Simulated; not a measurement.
Levels about the gap of amorphous Si39O54C12 (105 atoms in a cell of 1520 Å³, 2.30 g/cm³; zone centre alone, so wide bands show as single levels with stretches between that a denser mesh fills), at the geometry that PBE relaxed, where it gives 0.0 GPa on a denser mesh. The participation number counts the atoms over which a state spreads; weights are charges in smoothed Voronoi cells. The cell also holds Si–Si bonds, which the neighbour counts may leave out, so a Si atom listed with 1 neighbour needn't be bonded to one atom alone. The levels come from a single point, so bond lengths are those of that geometry. Method of the levels: PBE, scalar-relativistic without spin-orbit coupling. Sampling: the zone centre alone; Fermi-Dirac width 0.02 eV; no spin polarisation. At PBE the levels at both edges of the gap are localised (band-tail or defect states), and the nearest spread-out levels lie 2.9 eV apart at the zone centre.

Preparation: random packing, a CHGNet melt and quench, and a DFT relaxation. O atoms were pushed apart under 1.9 Å during the dynamics, to hinder bonds among them. The hot cell started wider than the set density and was brought back towards it in steps. It is the lowest in DFT energy of 4 quenches. It is a model cell: composition and starting density were chosen by hand, and all elements were melted together. No dispersion term was used. Its density started from a set value of 2.32 and ended at 2.30 g/cm³. The simulated quench (nominally 400 K/ps over its main leg) is rapid and tends to freeze in more defects than a deposited or slowly cooled glass has. One small periodic cell is one sample of the glass; other quenches scatter about these values. Volume and shape were free in the relaxation.

```
E - E(highest filled), eV  filling  participation number        largest on  weight Si  weight C  weight O
-------------------------  -------  --------------------  ----------------  ---------  --------  --------
-1.46                       filled                  20.6   C, 3 neighbours       0.33      0.38      0.29
-1.29                       filled                  17.9   C, 3 neighbours       0.30      0.42      0.28
-1.17                       filled                  24.3   C, 3 neighbours       0.33      0.43      0.24
-0.67                       filled                   5.4  Si, 3 neighbours       0.60      0.10      0.30
-0.57                       filled                   5.4  Si, 3 neighbours       0.68      0.10      0.22
-0.48                       filled                   8.3  Si, 3 neighbours       0.73      0.05      0.22
0.00                        filled                   6.3  Si, 1 neighbours       0.48      0.40      0.12
0.91                         empty                   9.3  Si, 3 neighbours       0.55      0.22      0.23
1.30                         empty                   7.3  Si, 3 neighbours       0.71      0.04      0.25
1.57                         empty                   5.0  Si, 1 neighbours       0.64      0.07      0.29
1.69                         empty                  17.8  Si, 1 neighbours       0.61      0.12      0.27
1.84                         empty                  15.9  Si, 4 neighbours       0.69      0.03      0.28
1.97                         empty                  37.6  Si, 1 neighbours       0.58      0.18      0.24
2.12                         empty                  34.1  Si, 4 neighbours       0.64      0.09      0.27
```

Most localised among these is the empty level at +1.57 eV, on a Si atom with an O neighbour at 1.63 Å.
